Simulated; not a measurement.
Base system: WC (space group P-6m2, No. 187; a = 2.899 Å, c = 2.828 Å).

Perturbation: every W is replaced by Se, then cell and atoms are relaxed.

Levels (PAW, earlier PAW set): PBEsol (420 eV, no spin-orbit coupling); r2SCAN (500 eV, no SOC).

The geometry is relaxed with PBEsol.

```
Item               Result
---------------  --------
PBEsol pressure  -0.1 GPa
```

Problem. Predict the pressure from r2SCAN.

Solution. The pressure increases by 5.3 GPa, from -0.1 GPa to 5.2 GPa.

Single points use the geometry relaxed with PBEsol. Their cutoffs differ, which shifts pressures a little. Whether these cells are dynamically stable was not tested. As relaxed here, CSe is a hypothetical phase, not in the database extracts checked. The final runs are not spin-polarised.
